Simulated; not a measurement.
Base system: LiF in the rock salt structure (space group Fm-3m, No. 225).

```
CELL_PARAMETERS angstrom
      0.00000     2.03401     2.03401
      2.03401     0.00000     2.03401
      2.03401     2.03401     0.00000
ATOMIC_POSITIONS crystal
  Li 0.00000 0.00000 0.00000
  F  0.50000 0.50000 0.50000
```

Cartesian axes are those of the cell as printed.

All numbers come from PBE, without spin-orbit coupling.

Before the change:

```
Property                  Value
---------------  --------------
Electron mass    0.86 mₑ (at Γ)
Volume per atom         8.42 Å³
```

One thing is altered: biaxial strain −1.50 %, plane normal [001], relaxed out of plane (Cartesian); in-plane vectors clamped, the third vector and the atoms free.

Task: Estimate the effect on the valence-band top at Γ.

Result: The valence-band top at Γ (three highest levels, from the VBM) is 0.00, -0.06, -0.06 eV.

Task: What happens to the electron mass?

Result: The electron mass becomes 0.87 mₑ (at Γ) (base: 0.86 mₑ (at Γ)).

Task: What happens to the volume per atom?

Result: The volume per atom drops by 0.14 Å³ (8.42 Å³ → 8.28 Å³).

Task: How does this affect the in-plane stress?

Result: The mean in-plane stress (compression positive) comes out as +1.9 GPa.

The levels and masses belong to the bands next to the band gap. Masses are band curvatures over ±0.01 Å⁻¹ around the edge. No phonon test of stability was made.
